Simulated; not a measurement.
A structure of Zr-slab on MoSSe (a run towards one local minimum of the spacing) (MoSSe trigonal-prismatic (1H); the planes next to the gap being Se below and Zr above; layers strained to one cell) off equilibrium:

```xyz
7
Lattice="3.2171 0.0000 0.0000 -1.6086 2.7861 0.0000 0.0000 0.0000 31.8300" Properties=species:S:1:pos:R:3 pbc="T T T"
S      1.6086     0.9287     9.0000
Mo     0.0000     1.8574    10.5300
Se     1.6086     0.9287    12.2500
Zr     0.0000     0.0000    15.1500
Zr     1.6086     0.9287    17.7100
Zr     0.0000     0.0000    20.2700
Zr     1.6086     0.9287    22.8300
```

These are PBE (plane waves to 420 eV, PAW) values and carry that method's errors. No spin–orbit coupling; the runs are not spin-polarised. Its k-point mesh 15×15×1, Fermi–Dirac width 0.05 eV. A dipole correction is on.

Task: What forces act on the atoms (eV/Å, in the order given)?

Result: 
```tsv
atom	Fx	Fy	Fz
S1	0.000	0.000	-0.096
Mo2	0.000	0.000	-0.456
Se3	0.000	0.000	0.851
Zr4	0.000	0.000	-0.124
Zr5	0.000	0.000	-0.420
Zr6	0.000	0.000	0.561
Zr7	0.000	0.000	-0.318
```
